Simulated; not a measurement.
## A computed series for CuAu: response to strain

Take CuAu (space group P4/mmm, No. 123; a = 2.813 Å, c = 3.593 Å; relaxed with 0.1 eV smearing) as the base. Axes: x, y, z lie along a, b, c of the conventional cell.

Strains are applied to the cell and any free atomic positions relax.

Computed with PBEsol, no SOC.

Notes on the quantities. pressure: mean of the normal stresses, compression positive; energy relative to the base: free energy F.

```
variant                         pressure  energy relative to the base  shortest interatomic distance
------------------------------  --------  ---------------------------  -----------------------------
base                             0.0 GPa                   0 meV/atom                        2.680 Å
uniaxial strain ε_xx = −3.00 %   5.9 GPa                +9.6 meV/atom                        2.658 Å
uniaxial strain ε_xx = −2.00 %   3.7 GPa                +4.1 meV/atom                            ___
uniaxial strain ε_xx = −1.50 %   2.8 GPa                +2.3 meV/atom                        2.669 Å
uniaxial strain ε_xx = −0.50 %   0.9 GPa                +0.2 meV/atom                        2.677 Å
uniaxial strain ε_xx = +1.00 %  -1.7 GPa                +0.9 meV/atom                        2.688 Å
uniaxial strain ε_xx = +1.50 %  -2.4 GPa                +2.0 meV/atom                        2.691 Å
uniaxial strain ε_xx = +2.00 %  -3.2 GPa                          ___                        2.695 Å
uniaxial strain ε_xx = +2.50 %  -3.9 GPa                          ___                        2.699 Å
uniaxial strain ε_xx = +3.00 %  -4.6 GPa                +7.4 meV/atom                        2.703 Å
```

Task: Some entries are withheld; estimate them.

Result: 
- uniaxial strain ε_xx = −2.00 %, shortest interatomic distance: 2.666 Å
- uniaxial strain ε_xx = +2.00 %, energy relative to the base: +3.4 meV/atom
- uniaxial strain ε_xx = +2.50 %, energy relative to the base: +5.3 meV/atom

Whether these cells are dynamically stable was not tested. All final runs are without spin polarisation.
